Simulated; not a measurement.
Rock-salt NbN (cubic form, which distorts at low temperature)

The numbers are results of r²SCAN (plane waves, PAW), not measurements.

Run with plane-wave cutoff 600 eV, 16×16×16 k mesh, Fermi–Dirac smearing 0.1 eV, finite displacements, no spin polarisation, scalar-relativistic PAW data made under PBE.

Cell: relaxed at this level.

- zone-centre TO phonon frequency: 386 cm⁻¹

Note: symmetry holds this phase in the static calculation, where it need not be a minimum; the run finds an imaginary mode (317i cm⁻¹), so the cell is a saddle point at this level.
